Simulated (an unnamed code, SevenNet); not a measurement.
For AlB2-type YB2, the machine-learned potential SevenNet-l3i5 (trained on PBE and PBE+U data) gives:

```
Property                         Result
------------------------------  -------
equilibrium lattice constant a  3.300 Å
lattice parameter c             3.873 Å
```

What does PBE (unnamed code, plane waves, PAW) give for the same quantities?


- lattice constant a: 3.296 Å (drops by 0.1 %)
- lattice parameter c: 3.858 Å (falls by 0.4 %)

Changes are worked out from the printed values.

Unless a cell is named, each level is at its own relaxed cell (SevenNet-l3i5 12.18, PBE 12.10 Å³/atom).

The unnamed code's density-functional and Hartree–Fock values are scalar-relativistic unless marked +SOC, with PAW data made under PBE.
